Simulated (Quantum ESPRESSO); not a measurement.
Density of states of NaMoO2 (R-3m, 4 atoms in the cell).

```yaml
crystal:
  lattice:
    - [1.61678, -0.93344, 5.21932]
    - [0.00000, 1.86689, 5.21932]
    - [-1.61678, -0.93344, 5.21932]
  atoms:
    - { symbol: Na, position: [0.50000, 0.50000, 0.50000] }
    - { symbol: Mo, position: [0.00000, 0.00000, 0.00000], spin: 2.0 }
    - { symbol: O, position: [0.26510, 0.26510, 0.26510] }
    - { symbol: O, position: [0.73490, 0.73490, 0.73490] }
```
(The spins are starting values, not results. With one Mo in the cell, the Mo moments can only order ferromagnetically; antiferromagnetic orders were not tried.)

Level of theory: PBEsol+U, GBRV 1.5 ultrasoft (PBESOL) pseudopotentials (plane waves; Quantum ESPRESSO).

SCF settings: ecutwfc = 40 Ry; ecutrho = 320 Ry; occupations = smearing; smearing = gauss; degauss = 0.000734986 Ry; nspin = 2; potentials = {Na: na_pbesol_v1.5.uspp.F.UPF, Mo: mo_pbesol_v1.uspp.F.UPF, O: o_pbesol_v1.2.uspp.F.UPF}; K_POINTS = automatic 6 6 6 0 0 0; HUBBARD = ortho-atomic; U Mo-4d 4.38 eV; conv_thr = 1e-09 Ry; mixing_beta = 0.3. Keys of the DOS step: nscf.calculation = nscf; nscf.verbosity = high; nscf.occupations = tetrahedra; nscf.nbnd = 26; nscf.startingwfc = random; nscf.diago_thr_init = 1e-06; nscf.diagonalization = cg; nscf.K_POINTS = automatic 12 12 12 0 0 0; projwfc.x.filpdos = pdos; projwfc.x.DeltaE = 0.05 eV; projwfc.x.ngauss = 0; projwfc.x.degauss = 0.01 Ry.

The starting cell comes from a database of computed structures (which also holds hypothetical and non-ambient phases and stackings), without a prior relaxation at this level.

Total DOS (both spins), as means of the tabulated values in each energy bin; the zero is the program's Fermi level or highest filled level, and the curve is cut to this window:

| E (eV) | states/eV/cell |
|---|---|
| -7.80 | 0.00 |
| -7.40 | 0.11 |
| -7.00 | 0.58 |
| -6.60 | 0.90 |
| -6.20 | 0.91 |
| -5.80 | 1.00 |
| -5.40 | 1.45 |
| -5.00 | 3.25 |
| -4.60 | 4.46 |
| -4.20 | 3.44 |
| -3.80 | 3.35 |
| -3.40 | 2.88 |
| -3.00 | 3.16 |
| -2.60 | 2.96 |
| -2.20 | 1.64 |
| -1.80 | 0.88 |
| -1.40 | 1.69 |
| -1.00 | 0.99 |
| -0.60 | 1.98 |
| -0.20 | 1.75 |
| 0.20 | 0.12 |
| 0.60 | 0.00 |
| 1.00 | 0.00 |
| 1.40 | 0.00 |
| 1.80 | 0.00 |
| 2.20 | 0.00 |
| 2.60 | 0.03 |
| 3.00 | 0.59 |
| 3.40 | 1.84 |
| 3.80 | 1.76 |
| 4.20 | 2.51 |

The gap on the 12 × 12 × 12 mesh of the DOS step is 2.57 eV.
